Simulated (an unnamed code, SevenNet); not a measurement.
For antifluorite Rb2S, the machine-learned potential SevenNet-0 (trained on PBE and PBE+U data) gives:

lattice constant a: 7.838 Å
bulk modulus: 15.3 GPa

Task: What does LDA (unnamed code, PAW) give for the same quantities?

Result: 
- lattice constant a: 7.525 Å (falls by 4.0 %)
- bulk modulus: 20.7 GPa (rises by 35 %)

Changes are worked out from the printed values.

Unless a cell is named, each level is at its own relaxed cell (SevenNet-0 40.13, LDA 35.52 Å³/atom).

Caveats: the bulk modulus is −V dP/dV from two relaxed cells at ±2 % in volume (LDA). The unnamed code's density-functional and Hartree–Fock values are scalar-relativistic unless marked +SOC, with PAW data made under PBE.
